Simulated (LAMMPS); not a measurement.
Size series of Si (diamond structure), shape film (periodic in plane), normal [111], nominal thickness 12, 20 and 30 Å in the order of the rows, heated in steps at 2.5e+12 K/s, fast enough to overshoot.

Level of theory: classical MD, pair style tersoff/mod/c, file Si.tersoff.modc, run in LAMMPS.

```json
[
 {"atoms": "384", "melting temperature": "no sharp jump in energy; most of the solid-like order is gone by 1316 K"},
 {"atoms": "768", "melting temperature": "about 1800 K (steps of 51 K)"},
 {"atoms": "1152", "melting temperature": "about 1900 K (steps of 51 K)"}
]
```
